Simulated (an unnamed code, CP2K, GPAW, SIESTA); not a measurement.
# One structure in several programs: CdS (P6_3mc, 8 atoms in the cell)

Band-structure calculation.

```yaml
crystal:
  lattice:
    - [4.18217, 0.00000, 0.00000]
    - [-2.09109, 3.62187, 0.00000]
    - [0.00000, 0.00000, 13.69136]
  atoms:
    - { symbol: Cd, position: [0.00000, 0.00000, 0.00000] }
    - { symbol: Cd, position: [0.00000, 0.00000, 0.50000] }
    - { symbol: Cd, position: [0.66667, 0.33333, 0.75018] }
    - { symbol: Cd, position: [0.33333, 0.66667, 0.25018] }
    - { symbol: S, position: [0.00000, 0.00000, 0.81216] }
    - { symbol: S, position: [0.00000, 0.00000, 0.31216] }
    - { symbol: S, position: [0.66667, 0.33333, 0.56329] }
    - { symbol: S, position: [0.33333, 0.66667, 0.06329] }
```

Shared settings, as the unnamed code writes them: kpoints.mp_grid.grid = 6 6 2; scf.occupations.method = gaussian; scf.occupations.width = 0.1 eV. Potentials and cutoffs stand in the table.

| code | model | gap along the path (eV) | smallest direct gap (eV) | cutoff |
|---|---|---|---|---|
| SIESTA | GGA PBE, numerical atomic orbitals DZP, PseudoDojo PBE standard norm-conserving potentials (rewritten from UPF to PSML) | 1.30 | 1.30 | grid 300 Ry |
| GPAW | PBE, GPAW PAW datasets PBE (gpaw-data 1.0.1) | 1.06 | 1.06 | 550 eV |
| CP2K | PBE, GPW, DZVP-MOLOPT-SR-GTH basis, GTH-PBE potentials (GTH_POTENTIALS) | 1.04 | 1.04 | grid 500 Ry |
| unnamed code | PBE, default PAW files | 1.08 | 1.08 | 420 eV |

The spread over the programs that give each value: gap along the path within 0.26 eV; smallest direct gap within 0.26 eV.

SIESTA and CP2K use small atom-centred bases, whose incompleteness enters pressures, forces and empty levels differently from a plane-wave cutoff.

In the gap along the path, SIESTA stands apart from the plane-wave programs.

The starting cell was generated: these elements placed on a structure prototype, without a prior relaxation; it need not be a known phase or ordering of this composition. Its lattice was rescaled by a random factor within 2.5 % of one.

Left out of this page: Quantum ESPRESSO (not drawn, or without a comparable value).

Keys are those of the unnamed code.
